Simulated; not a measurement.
Ba₃Zn₂As₄ (C2/m, No. 12, 9 atoms in the cell; start COD 1562725) was calculated with LDA (PAW).

Run with plane-wave cutoff 520 eV, 14×14×8 k mesh (along the axes of the cell as run), Fermi–Dirac smearing 0.05 eV, scalar-relativistic PAW data made under PBE.

Cell (measured lattice):

```cif
data_As8Ba6Zn4
_chemical_formula_sum 'Ba6 As8 Zn4'
_space_group_name_H-M_alt 'C2/m'
_space_group_IT_number 12
_space_group_name_Hall '-C 2y'
_cell_length_a 16.91600
_cell_length_b 4.49720
_cell_length_c 7.22520
_cell_angle_alpha 90.000
_cell_angle_beta 113.147
_cell_angle_gamma 90.000
loop_
_space_group_symop_operation_xyz
  'x, y, z'
  '-x, -y, -z'
  '-x, y, -z'
  'x, -y, z'
  'x+1/2, y+1/2, z'
  '-x+1/2, -y+1/2, -z'
  '-x+1/2, y+1/2, -z'
  'x+1/2, -y+1/2, z'
loop_
_atom_site_label
_atom_site_type_symbol
_atom_site_symmetry_multiplicity
_atom_site_Wyckoff_symbol
_atom_site_fract_x
_atom_site_fract_y
_atom_site_fract_z
_atom_site_occupancy
Ba1 Ba 2 a 0.00000 0.00000 0.00000 1
Ba2 Ba 4 i 0.14370 0.00000 0.58140 1
As1 As 4 i 0.48890 0.00000 0.32030 1
As2 As 4 i 0.20640 0.00000 0.16730 1
Zn1 Zn 4 i 0.32840 0.00000 0.03660 1
```
(The calculation used a cell of 9 atoms; values per cell refer to that cell.)

### Question
What does this level give for the band gap and direct gap at Γ?

### Answer

- band gap = 0.01 eV (smallest value on the k mesh and below the smearing width; the bands may touch or overlap between mesh points, so this doesn't show a semiconductor)
- direct gap at Γ = 1.23 eV

Note: the file's cell can be that of a phase stable at another temperature; cell and atoms aren't relaxed at this level (largest force component 0.24 eV/Å, pressure -3.4 GPa).

Spin–orbit coupling is not included; it can open or close a gap as small as 0.01 eV.

Computed values are for the static lattice.

Cost on a shared machine: about 11 core-minutes (a rough figure).
